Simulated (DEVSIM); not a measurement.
System: Mo/Ta2O5/n-GaAs capacitor, at 300 K.

| layer (left to right) | material | thickness (nm) | Nd (cm⁻³) |
|---|---|---|---|
| 1 | Ta2O5 | 3.70 | - |
| 2 | GaAs | 18000 | 1.3e14 |

Metal gate on the left, work function 4.6 eV. Fixed charge at the semiconductor interface 0 cm⁻² (in units of +e); no interface traps.

This is a model device: material constants are rounded textbook-type values typed into the input, and sizes, dopings and lifetimes were drawn at random. Values at 300 K.

| parameter | Ta2O5 | GaAs |
|---|---|---|
| gap (eV) | 4.4 | 1.424 |
| affinity (eV) | 3.3 | 4.07 |
| permittivity | 24 | 12.9 |
| Nc (cm⁻³) | - | 4.7e17 |
| Nv (cm⁻³) | - | 9e18 |

Model (solved in DEVSIM): 1D Poisson equation in equilibrium, Boltzmann statistics, complete ionisation; no quantum confinement or tunnelling. Metal contacts follow the ideal Schottky-Mott rule: no Fermi-level pinning, no interface dipoles.

Tabulate band edges, carrier densities and field at -0.3 V on the gate.

Energies count from the Fermi level of the right contact; mesh points crowd at the junctions.

| x (μm) | Ec (eV) | Ev (eV) | n (cm⁻³) | p (cm⁻³) | field (V/cm) |
|---|---|---|---|---|---|
| 0.000 | 1.600 | -2.800 | < 1e2 | < 1e2 | -2500 |
| 0.001214 | 1.600 | -2.800 | < 1e2 | < 1e2 | -2500 |
| 0.002753 | 1.599 | -2.801 | < 1e2 | < 1e2 | -2500 |
| 0.003914 | 0.829 | -0.595 | 5600 | 9.1e8 | -4600 |
| 0.007042 | 0.828 | -0.596 | 5900 | 8.6e8 | -4600 |
| 0.01341 | 0.825 | -0.599 | 6600 | 7.7e8 | -4600 |
| 0.02877 | 0.817 | -0.607 | 8700 | 5.8e8 | -4600 |
| 0.08847 | 0.790 | -0.634 | 25000 | 2.0e8 | -4500 |
| 0.2171 | 0.734 | -0.690 | 220000 | 2.3e7 | -4300 |
| 0.5206 | 0.613 | -0.811 | 2.3e7 | 220000 | -3700 |
| 1.253 | 0.391 | -1.033 | 1.3e11 | < 1e2 | -2400 |
| 4.098 | 0.212 | -1.212 | 1.3e14 | < 1e2 | ≈ 0 |
| 9.594 | 0.212 | -1.212 | 1.3e14 | < 1e2 | ≈ 0 |
| 14.64 | 0.212 | -1.212 | 1.3e14 | < 1e2 | ≈ 0 |
| 16.98 | 0.212 | -1.212 | 1.3e14 | < 1e2 | ≈ 0 |
| 17.58 | 0.212 | -1.212 | 1.3e14 | < 1e2 | ≈ 0 |
| 17.83 | 0.212 | -1.212 | 1.3e14 | < 1e2 | ≈ 0 |
| 17.93 | 0.212 | -1.212 | 1.3e14 | < 1e2 | ≈ 0 |
| 17.98 | 0.212 | -1.212 | 1.3e14 | < 1e2 | ≈ 0 |
| 18.00 | 0.212 | -1.212 | 1.3e14 | < 1e2 | ≈ 0 |
| 18.00 | 0.212 | -1.212 | 1.3e14 | < 1e2 | ≈ 0 |
| 18.00 | 0.212 | -1.212 | 1.3e14 | < 1e2 | ≈ 0 |
